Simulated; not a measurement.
A periodic model of alpha cristobalite, O vacancy: The frame is taken from a snapshot of dynamics held at 150 K (mean kinetic temperature of the stretch 150 K), run with the CHGNet potential and a short-range wall. The name is that of the starting crystal, which the dynamics can distort; the cell is held at a set size, which can lie a per cent or two off the relaxed lattice, and any defect was built in by hand and is neutral. The stretch lasted under a few ps.

```yaml
crystal:
  lattice:
    - [10.23796, 0.00000, 0.00000]
    - [0.00000, 15.35694, 0.00000]
    - [0.00000, 0.00000, 14.29796]
  atoms:
    - { symbol: Si, position: [0.39337, 0.06472, 0.36913] }
    - { symbol: Si, position: [0.10928, 0.26133, 0.12789] }
    - { symbol: Si, position: [0.36960, 0.23410, 0.24467] }
    - { symbol: Si, position: [0.14330, 0.09297, 0.00255] }
    - { symbol: O, position: [0.27718, 0.08632, 0.44026] }
    - { symbol: O, position: [0.37218, 0.13116, 0.27968] }
    - { symbol: O, position: [0.22444, 0.25552, 0.20717] }
    - { symbol: O, position: [0.40645, 0.30109, 0.32690] }
    - { symbol: O, position: [0.12494, 0.01664, 0.08092] }
    - { symbol: O, position: [0.03029, 0.08363, 0.40895] }
    - { symbol: O, position: [0.12624, 0.19079, 0.04379] }
    - { symbol: O, position: [0.47298, 0.25012, 0.16237] }
    - { symbol: Si, position: [0.38860, 0.06649, 0.87886] }
    - { symbol: Si, position: [0.10150, 0.26148, 0.61965] }
    - { symbol: Si, position: [0.34201, 0.23468, 0.74995] }
    - { symbol: Si, position: [0.13689, 0.09542, 0.49037] }
    - { symbol: O, position: [0.28720, 0.08940, 0.96084] }
    - { symbol: O, position: [0.36470, 0.13577, 0.79005] }
    - { symbol: O, position: [0.19909, 0.22698, 0.70215] }
    - { symbol: O, position: [0.35281, 0.30338, 0.83459] }
    - { symbol: O, position: [0.12402, 0.02818, 0.57792] }
    - { symbol: O, position: [0.03928, 0.08621, 0.91639] }
    - { symbol: O, position: [0.12280, 0.19453, 0.53471] }
    - { symbol: O, position: [0.44990, 0.25584, 0.66940] }
    - { symbol: Si, position: [0.41180, 0.39841, 0.37447] }
    - { symbol: Si, position: [0.10227, 0.59197, 0.13087] }
    - { symbol: Si, position: [0.35362, 0.56612, 0.24688] }
    - { symbol: Si, position: [0.13382, 0.42871, 0.99625] }
    - { symbol: O, position: [0.30313, 0.41089, 0.46089] }
    - { symbol: O, position: [0.38312, 0.46682, 0.28842] }
    - { symbol: O, position: [0.20060, 0.56562, 0.21728] }
    - { symbol: O, position: [0.38016, 0.63753, 0.32622] }
    - { symbol: O, position: [0.11181, 0.35668, 0.08126] }
    - { symbol: O, position: [0.04198, 0.42784, 0.42247] }
    - { symbol: O, position: [0.10880, 0.52218, 0.04504] }
    - { symbol: O, position: [0.45104, 0.58967, 0.16302] }
    - { symbol: Si, position: [0.38684, 0.40166, 0.87220] }
    - { symbol: Si, position: [0.11688, 0.59972, 0.63031] }
    - { symbol: Si, position: [0.35578, 0.57571, 0.76175] }
    - { symbol: Si, position: [0.15703, 0.43233, 0.50044] }
    - { symbol: O, position: [0.28588, 0.42190, 0.95616] }
    - { symbol: O, position: [0.36996, 0.47225, 0.79046] }
    - { symbol: O, position: [0.21615, 0.59921, 0.71698] }
    - { symbol: O, position: [0.39035, 0.63568, 0.84736] }
    - { symbol: O, position: [0.13573, 0.35946, 0.58251] }
    - { symbol: O, position: [0.02854, 0.41531, 0.91038] }
    - { symbol: O, position: [0.15240, 0.53113, 0.54806] }
    - { symbol: O, position: [0.46334, 0.59073, 0.68147] }
    - { symbol: Si, position: [0.40383, 0.73546, 0.36597] }
    - { symbol: Si, position: [0.10403, 0.92446, 0.12678] }
    - { symbol: Si, position: [0.35393, 0.90109, 0.24635] }
    - { symbol: Si, position: [0.15601, 0.75805, 0.00621] }
    - { symbol: O, position: [0.29497, 0.75377, 0.44662] }
    - { symbol: O, position: [0.39329, 0.80311, 0.27812] }
    - { symbol: O, position: [0.20223, 0.90774, 0.21442] }
    - { symbol: O, position: [0.37970, 0.96310, 0.33741] }
    - { symbol: O, position: [0.13562, 0.68414, 0.08421] }
    - { symbol: O, position: [0.03846, 0.74701, 0.41441] }
    - { symbol: O, position: [0.12498, 0.85374, 0.04449] }
    - { symbol: O, position: [0.45675, 0.92501, 0.16087] }
    - { symbol: Si, position: [0.40588, 0.73474, 0.88368] }
    - { symbol: Si, position: [0.11111, 0.93000, 0.61808] }
    - { symbol: Si, position: [0.34592, 0.89433, 0.75526] }
    - { symbol: Si, position: [0.14890, 0.76532, 0.49439] }
    - { symbol: O, position: [0.30931, 0.75083, 0.97122] }
    - { symbol: O, position: [0.35190, 0.80076, 0.80269] }
    - { symbol: O, position: [0.19813, 0.90170, 0.70750] }
    - { symbol: O, position: [0.34403, 0.96959, 0.83945] }
    - { symbol: O, position: [0.12775, 0.69478, 0.57912] }
    - { symbol: O, position: [0.05928, 0.74409, 0.91445] }
    - { symbol: O, position: [0.13129, 0.86306, 0.53167] }
    - { symbol: O, position: [0.45472, 0.91956, 0.67516] }
    - { symbol: Si, position: [0.87758, 0.07102, 0.37962] }
    - { symbol: Si, position: [0.62153, 0.26494, 0.12231] }
    - { symbol: Si, position: [0.85789, 0.23908, 0.26297] }
    - { symbol: Si, position: [0.64584, 0.09764, 0.99869] }
    - { symbol: O, position: [0.78354, 0.08758, 0.46883] }
    - { symbol: O, position: [0.84686, 0.13989, 0.29644] }
    - { symbol: O, position: [0.72234, 0.26330, 0.20972] }
    - { symbol: O, position: [0.88440, 0.30809, 0.34738] }
    - { symbol: O, position: [0.63117, 0.03013, 0.08995] }
    - { symbol: O, position: [0.53258, 0.07367, 0.41919] }
    - { symbol: O, position: [0.65601, 0.19442, 0.04277] }
    - { symbol: O, position: [0.96954, 0.24909, 0.18193] }
    - { symbol: Si, position: [0.89543, 0.07076, 0.86930] }
    - { symbol: Si, position: [0.59408, 0.26428, 0.62234] }
    - { symbol: Si, position: [0.85012, 0.24001, 0.74280] }
    - { symbol: Si, position: [0.63283, 0.09743, 0.50190] }
    - { symbol: O, position: [0.79732, 0.07623, 0.95858] }
    - { symbol: O, position: [0.87997, 0.14960, 0.79301] }
    - { symbol: O, position: [0.70329, 0.23372, 0.69872] }
    - { symbol: O, position: [0.85084, 0.31278, 0.82332] }
    - { symbol: O, position: [0.61934, 0.02794, 0.58719] }
    - { symbol: O, position: [0.60661, 0.19823, 0.53189] }
    - { symbol: O, position: [0.95102, 0.26403, 0.65870] }
    - { symbol: Si, position: [0.89668, 0.40872, 0.38028] }
    - { symbol: Si, position: [0.60298, 0.60156, 0.12608] }
    - { symbol: Si, position: [0.85150, 0.57211, 0.25604] }
    - { symbol: Si, position: [0.63658, 0.43448, 0.00211] }
    - { symbol: O, position: [0.79617, 0.42315, 0.46848] }
    - { symbol: O, position: [0.87030, 0.47113, 0.29041] }
    - { symbol: O, position: [0.70892, 0.58230, 0.20641] }
    - { symbol: O, position: [0.86657, 0.63727, 0.34347] }
    - { symbol: O, position: [0.62906, 0.36093, 0.07914] }
    - { symbol: O, position: [0.55256, 0.41071, 0.42108] }
    - { symbol: O, position: [0.61816, 0.53307, 0.03898] }
    - { symbol: O, position: [0.95716, 0.59501, 0.17294] }
    - { symbol: Si, position: [0.88001, 0.40498, 0.87034] }
    - { symbol: Si, position: [0.59838, 0.60230, 0.62775] }
    - { symbol: Si, position: [0.85904, 0.57215, 0.74649] }
    - { symbol: Si, position: [0.65325, 0.43312, 0.50980] }
    - { symbol: O, position: [0.78600, 0.42470, 0.95981] }
    - { symbol: O, position: [0.85347, 0.47675, 0.78829] }
    - { symbol: O, position: [0.71342, 0.58980, 0.70386] }
    - { symbol: O, position: [0.88244, 0.64392, 0.82978] }
    - { symbol: O, position: [0.62887, 0.36113, 0.58954] }
    - { symbol: O, position: [0.53009, 0.41439, 0.92027] }
    - { symbol: O, position: [0.61687, 0.52956, 0.54482] }
    - { symbol: O, position: [0.97048, 0.57870, 0.66722] }
    - { symbol: Si, position: [0.89140, 0.73579, 0.38146] }
    - { symbol: Si, position: [0.60684, 0.93077, 0.12194] }
    - { symbol: Si, position: [0.85348, 0.90731, 0.25328] }
    - { symbol: Si, position: [0.65985, 0.76647, 0.99471] }
    - { symbol: O, position: [0.78628, 0.75962, 0.46191] }
    - { symbol: O, position: [0.87023, 0.80877, 0.29696] }
    - { symbol: O, position: [0.70894, 0.91116, 0.20684] }
    - { symbol: O, position: [0.86987, 0.97336, 0.33956] }
    - { symbol: O, position: [0.62570, 0.69426, 0.07862] }
    - { symbol: O, position: [0.54424, 0.73964, 0.41716] }
    - { symbol: O, position: [0.63935, 0.86387, 0.03916] }
    - { symbol: O, position: [0.95436, 0.91879, 0.16436] }
    - { symbol: Si, position: [0.91139, 0.74113, 0.87472] }
    - { symbol: Si, position: [0.59471, 0.93133, 0.62655] }
    - { symbol: Si, position: [0.86000, 0.90299, 0.74143] }
    - { symbol: Si, position: [0.63926, 0.76418, 0.50235] }
    - { symbol: O, position: [0.80766, 0.75435, 0.95551] }
    - { symbol: O, position: [0.88980, 0.81100, 0.79273] }
    - { symbol: O, position: [0.70788, 0.90753, 0.70423] }
    - { symbol: O, position: [0.88125, 0.97700, 0.81959] }
    - { symbol: O, position: [0.61526, 0.70098, 0.59084] }
    - { symbol: O, position: [0.55694, 0.75055, 0.91127] }
    - { symbol: O, position: [0.61252, 0.86414, 0.53843] }
    - { symbol: O, position: [0.95499, 0.91914, 0.64780] }
```

All values below come from PBE, scalar-relativistic without spin-orbit coupling (plane waves to 420 eV, PAW). Sampling: the zone centre alone; Fermi-Dirac width 0.01 eV; collinear spin, started from moments on atoms next to the defect (it ended at a net 0.0 μB; no other start was tried, so the spin state can be metastable).

Q: What static pressure (without the ions' kinetic part) does the frame have on this sampling and cutoff?

A: -2.0 kbar

Q: Give the DFT forces beside those of the CHGNet potential, and the mean absolute difference of the components.

A: 
| atom | Fx | Fy | Fz | Fx CHGNet | Fy CHGNet | Fz CHGNet |
|---|---|---|---|---|---|---|
| Si1 | -0.74 | 0.24 | -1.09 | -0.67 | 0.20 | -1.00 |
| Si2 | -0.20 | -0.18 | 0.62 | -0.22 | -0.06 | 0.71 |
| Si3 | -0.20 | -0.64 | 0.24 | -0.24 | -0.65 | 0.33 |
| Si4 | -1.37 | 0.26 | -0.11 | -1.12 | 0.34 | 0.00 |
| O5 | -0.20 | 0.10 | 0.92 | -0.19 | 0.08 | 0.83 |
| O6 | 0.54 | 0.25 | 0.20 | 0.53 | 0.24 | 0.20 |
| O7 | -0.53 | -0.16 | -0.40 | -0.57 | -0.16 | -0.51 |
| O8 | -0.10 | 0.56 | 1.22 | -0.09 | 0.53 | 1.11 |
| O9 | 0.31 | 1.93 | -0.69 | 0.32 | 1.92 | -0.75 |
| O10 | -0.53 | -0.10 | 0.07 | -0.55 | -0.07 | 0.10 |
| O11 | -0.10 | -0.11 | 0.69 | -0.08 | -0.19 | 0.65 |
| O12 | 0.90 | -0.28 | -1.03 | 0.92 | -0.26 | -0.97 |
| Si13 | 1.01 | 0.60 | -0.74 | 0.20 | -0.07 | -1.61 |
| Si14 | 0.07 | 0.39 | 0.13 | 0.01 | 0.52 | 0.02 |
| Si15 | 0.32 | -1.21 | -0.32 | 0.24 | -1.00 | -0.38 |
| Si16 | 0.31 | 1.11 | 0.69 | 0.32 | 1.07 | 0.58 |
| O17 | 0.86 | -0.08 | 0.24 | 0.42 | -0.02 | 0.30 |
| O18 | 0.65 | -0.49 | 0.83 | 0.35 | -0.37 | 0.74 |
| O19 | -0.27 | 0.86 | 0.20 | -0.27 | 0.81 | 0.17 |
| O20 | 0.37 | 0.77 | 0.27 | 0.28 | 0.66 | 0.20 |
| O21 | 0.37 | 0.00 | 0.06 | 0.36 | 0.07 | 0.04 |
| O22 | 0.11 | -0.67 | -0.01 | 0.12 | -0.64 | -0.02 |
| O23 | -0.19 | -1.00 | -0.93 | -0.17 | -1.02 | -0.84 |
| O24 | 0.26 | 0.31 | -0.29 | 0.17 | 0.24 | -0.16 |
| Si25 | -1.15 | 0.09 | -0.17 | -1.11 | 0.11 | -0.17 |
| Si26 | 0.31 | -1.03 | -0.08 | 0.31 | -0.96 | 0.00 |
| Si27 | 0.15 | -1.43 | 0.94 | 0.00 | -1.43 | 0.92 |
| Si28 | 0.19 | -0.94 | 0.21 | 0.23 | -0.71 | 0.16 |
| O29 | 0.12 | 0.14 | -1.05 | 0.14 | 0.10 | -1.08 |
| O30 | 0.05 | 0.67 | 0.10 | 0.07 | 0.61 | 0.17 |
| O31 | -0.17 | 0.35 | -0.74 | -0.20 | 0.36 | -0.78 |
| O32 | 0.07 | 0.59 | 0.85 | 0.08 | 0.63 | 0.76 |
| O33 | 0.16 | 0.85 | -0.96 | 0.18 | 0.78 | -0.98 |
| O34 | 0.06 | -0.09 | -0.36 | 0.04 | -0.11 | -0.29 |
| O35 | 0.18 | 0.17 | 0.01 | 0.18 | 0.06 | 0.00 |
| O36 | 1.10 | 0.20 | -0.92 | 1.12 | 0.18 | -0.89 |
| Si37 | 0.16 | -0.07 | 0.94 | 0.26 | -0.06 | 0.85 |
| Si38 | -0.36 | 0.35 | -1.27 | -0.43 | 0.33 | -1.20 |
| Si39 | 0.43 | -1.80 | -1.19 | 0.34 | -1.80 | -1.26 |
| Si40 | 0.25 | 0.28 | 0.84 | 0.32 | 0.44 | 0.73 |
| O41 | -1.84 | 0.21 | 0.91 | -1.83 | 0.12 | 0.82 |
| O42 | -0.45 | 0.81 | -0.74 | -0.40 | 0.74 | -0.65 |
| O43 | -0.08 | -0.20 | 0.72 | -0.05 | -0.16 | 0.66 |
| O44 | 0.14 | 0.72 | 1.33 | 0.16 | 0.83 | 1.38 |
| O45 | -0.26 | -0.11 | 0.29 | -0.25 | -0.20 | 0.32 |
| O46 | 0.67 | -0.22 | 0.14 | 0.66 | -0.22 | 0.24 |
| O47 | 0.34 | -1.33 | -0.46 | 0.29 | -1.34 | -0.40 |
| O48 | -0.27 | 0.13 | -0.70 | -0.32 | 0.09 | -0.57 |
| Si49 | -0.72 | -0.24 | 0.11 | -0.58 | -0.40 | 0.11 |
| Si50 | -0.73 | -0.88 | 0.57 | -0.71 | -1.03 | 0.56 |
| Si51 | 1.32 | 0.25 | -0.13 | 1.16 | 0.11 | -0.02 |
| Si52 | 0.26 | -0.45 | -1.50 | 0.27 | -0.54 | -1.37 |
| O53 | -0.95 | 0.32 | 0.45 | -0.91 | 0.32 | 0.36 |
| O54 | -0.18 | -0.50 | 0.37 | -0.17 | -0.34 | 0.29 |
| O55 | 0.33 | -0.03 | -0.03 | 0.28 | 0.06 | -0.14 |
| O56 | -0.11 | 0.18 | -0.47 | -0.11 | 0.15 | -0.50 |
| O57 | 0.09 | 0.61 | 0.33 | 0.11 | 0.62 | 0.25 |
| O58 | 1.06 | -0.14 | 0.51 | 1.05 | -0.07 | 0.58 |
| O59 | 0.15 | 0.01 | 0.19 | 0.13 | 0.10 | 0.24 |
| O60 | -0.50 | -0.18 | 0.08 | -0.49 | -0.12 | 0.12 |
| Si61 | -0.68 | 0.27 | 0.10 | -0.58 | 0.15 | 0.05 |
| Si62 | -1.76 | -0.47 | 0.17 | -1.65 | -0.47 | 0.06 |
| Si63 | -1.02 | 2.25 | -0.21 | -1.04 | 2.01 | -0.30 |
| Si64 | 0.50 | -1.26 | -0.32 | 0.52 | -1.24 | -0.34 |
| O65 | -0.60 | 0.10 | 0.69 | -0.58 | 0.11 | 0.62 |
| O66 | 0.87 | -0.66 | -0.25 | 0.87 | -0.62 | -0.16 |
| O67 | 1.05 | 0.18 | 0.06 | 1.03 | 0.23 | 0.06 |
| O68 | 0.88 | -0.29 | -0.31 | 0.46 | -0.30 | -0.49 |
| O69 | 0.00 | 0.42 | 0.09 | 0.00 | 0.46 | 0.02 |
| O70 | 0.54 | -0.02 | 0.62 | 0.57 | 0.03 | 0.62 |
| O71 | 0.45 | 0.23 | -0.14 | 0.39 | 0.25 | -0.04 |
| O72 | -1.03 | -0.36 | 0.74 | -1.05 | -0.39 | 0.82 |
| Si73 | 0.75 | 0.41 | 0.12 | 0.71 | 0.39 | 0.11 |
| Si74 | -0.63 | 0.11 | 1.25 | -0.57 | 0.23 | 1.13 |
| Si75 | 0.14 | 1.09 | -1.55 | 0.15 | 1.01 | -1.32 |
| Si76 | -0.10 | -1.69 | -0.38 | 1.05 | -0.98 | 0.29 |
| O77 | 0.25 | -0.04 | -0.39 | 0.26 | -0.06 | -0.42 |
| O78 | -0.08 | -0.44 | 0.37 | -0.08 | -0.44 | 0.39 |
| O79 | -0.20 | -0.17 | 0.25 | -0.19 | -0.19 | 0.20 |
| O80 | -0.01 | -0.41 | 0.00 | -0.04 | -0.44 | -0.10 |
| O81 | -0.15 | 0.92 | -1.05 | 0.00 | 0.88 | -0.94 |
| O82 | 0.40 | 0.06 | -0.26 | 0.38 | 0.07 | -0.18 |
| O83 | -0.10 | 0.08 | -0.41 | 0.06 | 0.07 | -0.11 |
| O84 | 0.47 | -0.21 | 0.03 | 0.48 | -0.21 | 0.00 |
| Si85 | 0.65 | 0.89 | 0.36 | 0.60 | 0.81 | 0.25 |
| Si86 | 0.42 | -1.31 | 0.34 | 0.38 | -1.15 | 0.22 |
| Si87 | -0.70 | 0.16 | -0.70 | -0.76 | 0.30 | -0.65 |
| Si88 | 0.06 | 0.18 | 0.52 | 0.09 | 0.19 | 0.47 |
| O89 | -1.52 | 0.28 | -0.24 | -1.17 | 0.18 | -0.06 |
| O90 | 0.11 | -1.40 | 0.38 | 0.16 | -1.40 | 0.44 |
| O91 | -0.02 | 0.07 | 0.11 | -0.01 | 0.07 | 0.03 |
| O92 | 0.14 | -0.05 | 0.42 | 0.14 | -0.10 | 0.34 |
| O93 | -0.54 | 0.65 | 0.23 | -0.48 | 0.64 | 0.18 |
| O94 | -0.23 | 0.00 | 0.39 | -0.23 | 0.00 | 0.44 |
| O95 | 0.40 | -0.24 | -0.02 | 0.39 | -0.28 | 0.06 |
| Si96 | 0.24 | -0.01 | 0.72 | 0.24 | 0.04 | 0.72 |
| Si97 | -0.77 | -1.03 | -0.73 | -0.81 | -0.99 | -0.55 |
| Si98 | 0.18 | -0.28 | -1.18 | 0.15 | -0.26 | -1.12 |
| Si99 | 0.86 | 0.31 | -1.60 | 0.85 | 0.43 | -1.54 |
| O100 | 1.27 | 0.28 | -0.59 | 1.30 | 0.20 | -0.69 |
| O101 | -0.18 | 0.42 | 0.14 | -0.15 | 0.39 | 0.16 |
| O102 | 0.06 | -0.09 | 0.75 | 0.08 | -0.09 | 0.64 |
| O103 | -0.02 | 0.16 | 0.29 | -0.02 | 0.18 | 0.22 |
| O104 | -0.40 | -0.15 | 0.91 | -0.39 | -0.23 | 0.84 |
| O105 | 0.90 | 0.30 | 0.56 | 0.86 | 0.26 | 0.63 |
| O106 | 0.02 | -0.34 | 0.29 | 0.00 | -0.34 | 0.32 |
| O107 | -0.78 | -0.09 | 0.69 | -0.81 | -0.11 | 0.73 |
| Si108 | -0.13 | 1.31 | 0.66 | -0.11 | 1.26 | 0.56 |
| Si109 | 1.19 | -0.56 | 0.37 | 1.03 | -0.47 | 0.29 |
| Si110 | -0.92 | 1.60 | 0.43 | -0.88 | 1.51 | 0.28 |
| Si111 | -2.04 | -0.44 | -1.44 | -1.87 | -0.26 | -1.38 |
| O112 | -0.45 | 0.05 | -0.25 | -0.48 | 0.02 | -0.27 |
| O113 | 0.36 | -1.19 | 0.56 | 0.34 | -1.23 | 0.66 |
| O114 | 0.67 | -0.13 | 0.15 | 0.65 | -0.13 | 0.11 |
| O115 | 0.40 | 0.22 | -0.01 | 0.37 | 0.24 | -0.03 |
| O116 | -0.16 | 0.45 | 0.40 | -0.17 | 0.30 | 0.43 |
| O117 | -0.09 | -0.38 | -0.59 | -0.03 | -0.34 | -0.49 |
| O118 | -0.04 | 0.69 | 0.29 | -0.07 | 0.66 | 0.34 |
| O119 | 0.29 | 0.24 | -0.42 | 0.28 | 0.22 | -0.29 |
| Si120 | -1.03 | 1.52 | -1.41 | -0.95 | 1.24 | -1.26 |
| Si121 | 0.06 | 0.31 | 1.31 | -0.01 | 0.09 | 1.27 |
| Si122 | -0.19 | -1.88 | -0.74 | -0.12 | -1.86 | -0.60 |
| Si123 | -0.10 | -0.52 | 1.65 | 0.01 | -0.53 | 1.53 |
| O124 | 0.38 | -0.36 | 0.52 | 0.35 | -0.30 | 0.41 |
| O125 | 0.11 | -0.35 | 0.08 | 0.08 | -0.22 | 0.04 |
| O126 | -0.25 | 0.18 | 0.38 | -0.25 | 0.22 | 0.26 |
| O127 | -0.25 | 0.08 | -0.04 | -0.24 | 0.09 | -0.09 |
| O128 | 0.44 | 1.80 | -0.73 | 0.45 | 1.86 | -0.81 |
| O129 | -0.26 | -0.11 | -0.69 | -0.25 | -0.05 | -0.57 |
| O130 | 0.02 | -0.99 | -1.08 | 0.04 | -0.96 | -0.96 |
| O131 | -0.03 | 0.12 | 0.72 | -0.03 | 0.17 | 0.69 |
| Si132 | 0.53 | -1.71 | -1.43 | 0.54 | -1.73 | -1.35 |
| Si133 | 1.75 | -1.12 | -0.22 | 1.59 | -1.03 | -0.26 |
| Si134 | -0.01 | 0.15 | -1.56 | -0.10 | -0.06 | -1.58 |
| Si135 | 0.04 | 1.16 | 0.27 | 0.08 | 1.02 | 0.25 |
| O136 | -1.39 | 0.52 | 1.64 | -1.40 | 0.52 | 1.56 |
| O137 | -0.02 | 0.51 | -0.71 | -0.01 | 0.61 | -0.68 |
| O138 | 0.25 | -0.01 | 0.26 | 0.32 | 0.03 | 0.21 |
| O139 | 0.19 | 0.50 | 0.29 | 0.21 | 0.55 | 0.27 |
| O140 | -0.23 | -0.05 | -0.31 | -0.19 | -0.05 | -0.31 |
| O141 | -0.27 | 0.21 | -0.61 | -0.23 | 0.21 | -0.53 |
| O142 | -0.25 | -0.22 | -0.05 | -0.26 | -0.16 | 0.04 |
| O143 | -0.11 | -0.17 | 1.18 | -0.15 | -0.15 | 1.26 |
(forces in eV/Å)
Mean absolute difference 0.070 eV/Å against an r.m.s. DFT component of 0.67 eV/Å.
